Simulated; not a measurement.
For Ta2N (P-31m, No. 162; cell taken from a computed entry), PBE (PAW) gives:

```
Item                        Value
-------------------  ------------
lattice constant a        5.314 Å
lattice parameter c       4.956 Å
cohesive energy      8.09 eV/atom
```

Q: What does r²SCAN (plane waves, PAW) give for the same quantities?

A: 
- lattice constant a: 5.291 Å (shrinks by 0.4 %)
- lattice parameter c: 4.932 Å (decreases by 0.5 %)
- cohesive energy: 7.93 eV/atom (shrinks by 0.16 eV/atom)

Changes are worked out from the printed values.

Unless a cell is named, each level is at its own relaxed cell (PBE 13.47, r²SCAN 13.28 Å³/atom).

Levels without +SOC leave out spin–orbit coupling, which shifts energies and cells of such heavy elements.

Caveats: the relaxation could not lower the start's symmetry, so the cell can be a saddle point above a distorted one (PBE, r²SCAN). The program's density-functional and Hartree–Fock values are scalar-relativistic unless marked +SOC, with PAW data made under PBE.
